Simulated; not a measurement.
**BaB6, pressure series**

Start from BaB$_{6}$ (space group Pm-3m, No. 221).

```cif
data_B6Ba
_chemical_formula_sum 'Ba1 B6'
_space_group_name_H-M_alt 'Pm-3m'
_space_group_IT_number 221
_space_group_name_Hall '-P 4 2 3'
_cell_length_a 4.24130
_cell_length_b 4.24130
_cell_length_c 4.24130
_cell_angle_alpha 90.000
_cell_angle_beta 90.000
_cell_angle_gamma 90.000
loop_
_atom_site_label
_atom_site_type_symbol
_atom_site_symmetry_multiplicity
_atom_site_Wyckoff_symbol
_atom_site_fract_x
_atom_site_fract_y
_atom_site_fract_z
_atom_site_occupancy
Ba1 Ba 1 a 0.00000 0.00000 0.00000 1
B1 B 6 f 0.20461 0.50000 0.50000 1
```

Cell and atoms are relaxed at each pressure.

The values are results of Kohn–Sham DFT with the PBEsol functional, run with PAW and 420 eV plane waves, no spin-orbit coupling, not measurements.

| P (GPa) | V (Å³/atom) |
|---|---|
| -2.00 | 11.049 |
| -1.00 | 10.973 |
| 0.29 | 10.878 |
| 0.69 | 10.849 |
| 1.50 | 10.793 |
| 2.99 | 10.692 |
| 4.99 | 10.564 |
| 7.48 | 10.414 |
| 9.98 | 10.273 |

A third-order Birch–Murnaghan fit to these points gives V₀ = 10.90 Å³/atom, B₀ = 150 GPa and B₀′ = 3.9. At pressure 10 GPa the volume is 94.3 % of V₀.

A case with no gap was solved on a k-mesh chosen for an insulator, which is coarse for it. Load acts through the strain it causes; cell and atoms are relaxed under it. Stability against distortions was not tested. No other phases were tried under pressure. The final runs are not spin-polarised.
